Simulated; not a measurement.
Start of a relaxation of (BeTe)6/(ZnS)6 zinc blende (001) superlattice on BeTe:

```xyz
24
Lattice="4.0051 0.0000 0.0000 0.0000 4.0051 0.0000 0.0000 0.0000 32.9075" Properties=species:S:1:pos:R:3 pbc="T T T"
Be     0.0000     0.0000     0.0000
Te     2.0026     0.0000     1.4158
Be     2.0026     2.0026     2.8316
Te     0.0000     2.0026     4.2474
Be     0.0000     0.0000     5.6632
Te     2.0026     0.0000     7.0790
Be     2.0026     2.0026     8.4948
Te     0.0000     2.0026     9.9106
Be     0.0000     0.0000    11.3264
Te     2.0026     0.0000    12.7422
Be     2.0026     2.0026    14.1580
Te     0.0000     2.0026    15.5738
Zn     0.0000     0.0000    16.9449
S      2.0026     0.0000    18.2714
Zn     2.0026     2.0026    19.5979
S      0.0000     2.0026    20.9244
Zn     0.0000     0.0000    22.2509
S      2.0026     0.0000    23.5774
Zn     2.0026     2.0026    24.9039
S      0.0000     2.0026    26.2304
Zn     0.0000     0.0000    27.5569
S      2.0026     0.0000    28.8834
Zn     2.0026     2.0026    30.2099
S      0.0000     2.0026    31.5363
```

Computed with PBE (plane waves to 420 eV, PAW). Scalar-relativistic, without spin–orbit coupling. Its k-point mesh 6×6×1, Fermi–Dirac width 0.01 eV.

Held fixed: cell quantities a, b, angles; free forces relaxed under 0.02 eV/Å.

Question: What does it relax into, and how much energy is released?

Answer: The energy falls by 0.547 eV, and the end has space group Pmm2, which the start had and the run cannot lower.

```xyz
24
Lattice="4.0051 0.0000 0.0000 0.0000 4.0051 0.0000 0.0000 0.0000 32.5629" Properties=species:S:1:pos:R:3 pbc="T T T"
Be     0.0000     0.0000    -0.2320
Te     2.0026     0.0000     1.1850
Be     2.0026     2.0026     2.5934
Te     0.0000     2.0026     4.0092
Be     0.0000     0.0000     5.4244
Te     2.0026     0.0000     6.8393
Be     2.0026     2.0026     8.2548
Te     0.0000     2.0026     9.6697
Be     0.0000     0.0000    11.0850
Te     2.0026     0.0000    12.5002
Be     2.0026     2.0026    13.9212
Te     0.0000     2.0026    15.3139
Zn     0.0000     0.0000    17.0057
S      2.0026     0.0000    18.3105
Zn     2.0026     2.0026    19.6110
S      0.0000     2.0026    20.9059
Zn     0.0000     0.0000    22.2022
S      2.0026     0.0000    23.4972
Zn     2.0026     2.0026    24.7934
S      0.0000     2.0026    26.0884
Zn     0.0000     0.0000    27.3844
S      2.0026     0.0000    28.6796
Zn     2.0026     2.0026    29.9752
S      0.0000     2.0026    31.2878
```
